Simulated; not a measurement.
Structure of alpha cristobalite, F on a Si site (periodic cell): The frame is taken from a snapshot of dynamics held at 700 K (mean kinetic temperature of the stretch 621 K), run with the CHGNet potential and a short-range wall. The name is that of the starting crystal, which the dynamics can distort; the cell is held at a set size, which can lie a per cent or two off the relaxed lattice, and any defect was built in by hand and is neutral. The stretch lasted under a few ps.

```yaml
crystal:
  lattice:
    - [10.10693, 0.00000, 0.00000]
    - [0.00000, 10.10693, 0.00000]
    - [0.00000, 0.00000, 7.05749]
  atoms:
    - { symbol: Si, position: [0.35353, 0.09854, 0.72824] }
    - { symbol: Si, position: [0.15815, 0.38006, 0.26618] }
    - { symbol: F, position: [0.56240, 0.40015, 0.50084] }
    - { symbol: Si, position: [0.12820, 0.11897, 0.02903] }
    - { symbol: O, position: [0.23115, 0.15198, 0.85950] }
    - { symbol: O, position: [0.31013, 0.13767, 0.51025] }
    - { symbol: O, position: [0.30506, 0.41285, 0.36743] }
    - { symbol: O, position: [0.35355, 0.43703, 0.71608] }
    - { symbol: O, position: [0.19274, 0.98724, 0.13157] }
    - { symbol: O, position: [0.99059, 0.08744, 0.94675] }
    - { symbol: O, position: [0.14381, 0.23044, 0.19832] }
    - { symbol: O, position: [0.45674, 0.34896, 0.23318] }
    - { symbol: Si, position: [0.39965, 0.58545, 0.76151] }
    - { symbol: Si, position: [0.11401, 0.87067, 0.24993] }
    - { symbol: Si, position: [0.34639, 0.83321, 0.52371] }
    - { symbol: Si, position: [0.13459, 0.61133, 0.98908] }
    - { symbol: O, position: [0.28084, 0.63016, 0.91761] }
    - { symbol: O, position: [0.37918, 0.68614, 0.57873] }
    - { symbol: O, position: [0.20401, 0.85170, 0.44348] }
    - { symbol: O, position: [0.36620, 0.93274, 0.70620] }
    - { symbol: O, position: [0.10714, 0.47210, 0.09750] }
    - { symbol: O, position: [0.02579, 0.63047, 0.81857] }
    - { symbol: O, position: [0.11581, 0.73673, 0.13461] }
    - { symbol: O, position: [0.46338, 0.88163, 0.36472] }
    - { symbol: Si, position: [0.87823, 0.12160, 0.78718] }
    - { symbol: Si, position: [0.61699, 0.40454, 0.28216] }
    - { symbol: Si, position: [0.89015, 0.37000, 0.50593] }
    - { symbol: Si, position: [0.59335, 0.16303, 0.98105] }
    - { symbol: O, position: [0.74393, 0.12261, 0.91066] }
    - { symbol: O, position: [0.90758, 0.25351, 0.66805] }
    - { symbol: O, position: [0.76981, 0.33876, 0.34060] }
    - { symbol: O, position: [0.82815, 0.48270, 0.63767] }
    - { symbol: O, position: [0.55500, 0.05768, 0.13690] }
    - { symbol: O, position: [0.49525, 0.14711, 0.79568] }
    - { symbol: O, position: [0.61736, 0.31980, 0.05446] }
    - { symbol: O, position: [0.02946, 0.38646, 0.40504] }
    - { symbol: Si, position: [0.87437, 0.62635, 0.72336] }
    - { symbol: Si, position: [0.58793, 0.91600, 0.23962] }
    - { symbol: Si, position: [0.85353, 0.89643, 0.47170] }
    - { symbol: Si, position: [0.64521, 0.66137, 0.01564] }
    - { symbol: O, position: [0.78917, 0.65586, 0.91218] }
    - { symbol: O, position: [0.87070, 0.73707, 0.54668] }
    - { symbol: O, position: [0.71625, 0.92209, 0.36928] }
    - { symbol: O, position: [0.87518, 0.00236, 0.64271] }
    - { symbol: O, position: [0.62913, 0.55949, 0.20362] }
    - { symbol: O, position: [0.54278, 0.60843, 0.86196] }
    - { symbol: O, position: [0.62473, 0.81620, 0.07093] }
    - { symbol: O, position: [0.96277, 0.90550, 0.31059] }
```

Calculation: PBE, scalar-relativistic without spin-orbit coupling (plane waves to 420 eV, PAW). Sampling: a 2×2×3 Γ-centred mesh; Fermi-Dirac width 0.01 eV; collinear spin, started from moments on atoms next to the defect (it ended at a net 3.0 μB; no other start was tried, so the spin state can be metastable).

Q: What static pressure (without the ions' kinetic part) does the frame have on this sampling and cutoff?

A: 0.59 GPa

Q: Give the DFT forces beside those of the CHGNet potential, and the mean absolute difference of the components.

A: 
```json
[
 {"atom": "Si1", "Fx": "-1.47", "Fy": "-1.16", "Fz": "-0.17", "Fx CHGNet": "-1.06", "Fy CHGNet": "-1.09", "Fz CHGNet": "-0.09"},
 {"atom": "Si2", "Fx": "-0.54", "Fy": "-1.18", "Fz": "0.66", "Fx CHGNet": "-0.57", "Fy CHGNet": "-0.60", "Fz CHGNet": "0.98"},
 {"atom": "F3", "Fx": "0.54", "Fy": "0.64", "Fz": "0.67", "Fx CHGNet": "0.45", "Fy CHGNet": "0.65", "Fz CHGNet": "0.87"},
 {"atom": "Si4", "Fx": "3.81", "Fy": "0.38", "Fz": "2.16", "Fx CHGNet": "3.53", "Fy CHGNet": "0.41", "Fz CHGNet": "2.11"},
 {"atom": "O5", "Fx": "0.89", "Fy": "0.07", "Fz": "-0.50", "Fx CHGNet": "0.87", "Fy CHGNet": "-0.03", "Fz CHGNet": "-0.66"},
 {"atom": "O6", "Fx": "0.36", "Fy": "0.06", "Fz": "-0.30", "Fx CHGNet": "0.15", "Fy CHGNet": "0.13", "Fz CHGNet": "-0.12"},
 {"atom": "O7", "Fx": "0.85", "Fy": "0.12", "Fz": "-0.73", "Fx CHGNet": "0.30", "Fy CHGNet": "0.05", "Fz CHGNet": "-0.29"},
 {"atom": "O8", "Fx": "-0.23", "Fy": "-1.15", "Fz": "-0.01", "Fx CHGNet": "-0.20", "Fy CHGNet": "-1.09", "Fz CHGNet": "-0.20"},
 {"atom": "O9", "Fx": "-1.33", "Fy": "-0.60", "Fz": "0.14", "Fx CHGNet": "-1.20", "Fy CHGNet": "-0.49", "Fz CHGNet": "0.16"},
 {"atom": "O10", "Fx": "-2.37", "Fy": "0.11", "Fz": "-0.96", "Fx CHGNet": "-2.27", "Fy CHGNet": "0.12", "Fz CHGNet": "-0.98"},
 {"atom": "O11", "Fx": "-0.04", "Fy": "-1.39", "Fz": "-1.61", "Fx CHGNet": "-0.07", "Fy CHGNet": "-1.52", "Fz CHGNet": "-1.65"},
 {"atom": "O12", "Fx": "-1.95", "Fy": "-0.37", "Fz": "-1.10", "Fx CHGNet": "-0.28", "Fy CHGNet": "0.15", "Fz CHGNet": "-0.78"},
 {"atom": "Si13", "Fx": "-0.44", "Fy": "2.22", "Fz": "0.39", "Fx CHGNet": "-0.60", "Fy CHGNet": "1.56", "Fz CHGNet": "0.62"},
 {"atom": "Si14", "Fx": "1.03", "Fy": "0.93", "Fz": "0.70", "Fx CHGNet": "0.85", "Fy CHGNet": "0.67", "Fz CHGNet": "0.58"},
 {"atom": "Si15", "Fx": "2.93", "Fy": "2.25", "Fz": "-0.80", "Fx CHGNet": "2.81", "Fy CHGNet": "2.05", "Fz CHGNet": "-0.71"},
 {"atom": "Si16", "Fx": "-2.73", "Fy": "1.05", "Fz": "0.22", "Fx CHGNet": "-2.10", "Fy CHGNet": "0.98", "Fz CHGNet": "0.25"},
 {"atom": "O17", "Fx": "2.60", "Fy": "-0.62", "Fz": "-1.22", "Fx CHGNet": "2.46", "Fy CHGNet": "-0.33", "Fz CHGNet": "-1.26"},
 {"atom": "O18", "Fx": "0.68", "Fy": "-2.15", "Fz": "1.17", "Fx CHGNet": "0.64", "Fy CHGNet": "-1.96", "Fz CHGNet": "1.09"},
 {"atom": "O19", "Fx": "-2.16", "Fy": "-0.04", "Fz": "-0.96", "Fx CHGNet": "-2.24", "Fy CHGNet": "0.08", "Fz CHGNet": "-1.02"},
 {"atom": "O20", "Fx": "-0.35", "Fy": "0.93", "Fz": "0.22", "Fx CHGNet": "-0.35", "Fy CHGNet": "1.02", "Fz CHGNet": "0.35"},
 {"atom": "O21", "Fx": "0.61", "Fy": "1.32", "Fz": "-1.24", "Fx CHGNet": "0.43", "Fy CHGNet": "1.17", "Fz CHGNet": "-1.22"},
 {"atom": "O22", "Fx": "0.08", "Fy": "-0.58", "Fz": "-0.57", "Fx CHGNet": "-0.17", "Fy CHGNet": "-0.55", "Fz CHGNet": "-0.68"},
 {"atom": "O23", "Fx": "-0.19", "Fy": "-1.47", "Fz": "-0.64", "Fx CHGNet": "-0.31", "Fy CHGNet": "-1.30", "Fz CHGNet": "-0.48"},
 {"atom": "O24", "Fx": "-1.98", "Fy": "-1.01", "Fz": "1.26", "Fx CHGNet": "-1.87", "Fy CHGNet": "-1.03", "Fz CHGNet": "1.26"},
 {"atom": "Si25", "Fx": "-0.30", "Fy": "0.54", "Fz": "0.64", "Fx CHGNet": "-0.54", "Fy CHGNet": "0.57", "Fz CHGNet": "0.93"},
 {"atom": "Si26", "Fx": "1.43", "Fy": "0.09", "Fz": "-0.22", "Fx CHGNet": "0.65", "Fy CHGNet": "-0.56", "Fz CHGNet": "-1.27"},
 {"atom": "Si27", "Fx": "-2.10", "Fy": "-1.94", "Fz": "-0.63", "Fx CHGNet": "-1.82", "Fy CHGNet": "-2.06", "Fz CHGNet": "-0.82"},
 {"atom": "Si28", "Fx": "1.59", "Fy": "0.34", "Fz": "-1.41", "Fx CHGNet": "1.52", "Fy CHGNet": "0.86", "Fz CHGNet": "-1.33"},
 {"atom": "O29", "Fx": "-0.90", "Fy": "0.52", "Fz": "-0.03", "Fx CHGNet": "-0.63", "Fy CHGNet": "0.36", "Fz CHGNet": "-0.20"},
 {"atom": "O30", "Fx": "0.14", "Fy": "0.05", "Fz": "-0.38", "Fx CHGNet": "0.17", "Fy CHGNet": "-0.02", "Fz CHGNet": "-0.35"},
 {"atom": "O31", "Fx": "0.41", "Fy": "0.65", "Fz": "0.58", "Fx CHGNet": "0.35", "Fy CHGNet": "0.71", "Fz CHGNet": "0.59"},
 {"atom": "O32", "Fx": "0.50", "Fy": "2.22", "Fz": "0.50", "Fx CHGNet": "0.50", "Fy CHGNet": "2.40", "Fz CHGNet": "0.49"},
 {"atom": "O33", "Fx": "-0.36", "Fy": "-0.32", "Fz": "1.06", "Fx CHGNet": "-0.35", "Fy CHGNet": "-0.47", "Fz CHGNet": "1.12"},
 {"atom": "O34", "Fx": "1.17", "Fy": "1.03", "Fz": "1.15", "Fx CHGNet": "0.97", "Fy CHGNet": "0.87", "Fz CHGNet": "1.00"},
 {"atom": "O35", "Fx": "-1.12", "Fy": "-0.48", "Fz": "0.85", "Fx CHGNet": "-0.79", "Fy CHGNet": "-0.59", "Fz CHGNet": "0.68"},
 {"atom": "O36", "Fx": "0.58", "Fy": "1.01", "Fz": "0.99", "Fx CHGNet": "0.13", "Fy CHGNet": "0.93", "Fz CHGNet": "0.98"},
 {"atom": "Si37", "Fx": "1.24", "Fy": "0.83", "Fz": "-0.12", "Fx CHGNet": "1.26", "Fy CHGNet": "0.67", "Fz CHGNet": "-0.06"},
 {"atom": "Si38", "Fx": "-0.49", "Fy": "0.88", "Fz": "-0.40", "Fx CHGNet": "-0.54", "Fy CHGNet": "1.07", "Fz CHGNet": "-0.50"},
 {"atom": "Si39", "Fx": "0.35", "Fy": "-1.68", "Fz": "1.64", "Fx CHGNet": "0.33", "Fy CHGNet": "-1.50", "Fz CHGNet": "1.57"},
 {"atom": "Si40", "Fx": "0.72", "Fy": "-0.87", "Fz": "1.37", "Fx CHGNet": "0.54", "Fy CHGNet": "-0.85", "Fz CHGNet": "1.27"},
 {"atom": "O41", "Fx": "-0.69", "Fy": "0.14", "Fz": "0.34", "Fx CHGNet": "-0.66", "Fy CHGNet": "0.15", "Fz CHGNet": "0.22"},
 {"atom": "O42", "Fx": "-0.62", "Fy": "0.50", "Fz": "1.05", "Fx CHGNet": "-0.61", "Fy CHGNet": "0.41", "Fz CHGNet": "1.16"},
 {"atom": "O43", "Fx": "0.11", "Fy": "0.44", "Fz": "0.82", "Fx CHGNet": "0.14", "Fy CHGNet": "0.37", "Fz CHGNet": "0.81"},
 {"atom": "O44", "Fx": "-0.09", "Fy": "-1.87", "Fz": "-1.33", "Fx CHGNet": "-0.08", "Fy CHGNet": "-1.99", "Fz CHGNet": "-1.49"},
 {"atom": "O45", "Fx": "0.44", "Fy": "0.51", "Fz": "-0.34", "Fx CHGNet": "0.50", "Fy CHGNet": "0.52", "Fz CHGNet": "-0.21"},
 {"atom": "O46", "Fx": "-1.67", "Fy": "-0.30", "Fz": "-1.36", "Fx CHGNet": "-1.52", "Fy CHGNet": "-0.19", "Fz CHGNet": "-1.22"},
 {"atom": "O47", "Fx": "-0.36", "Fy": "-1.26", "Fz": "-0.60", "Fx CHGNet": "-0.27", "Fy CHGNet": "-1.33", "Fz CHGNet": "-0.53"},
 {"atom": "O48", "Fx": "1.41", "Fy": "0.61", "Fz": "-0.96", "Fx CHGNet": "1.53", "Fy CHGNet": "0.64", "Fz CHGNet": "-0.94"}
]
```
(forces in eV/Å)
Mean absolute difference 0.158 eV/Å against an r.m.s. DFT component of 1.11 eV/Å.
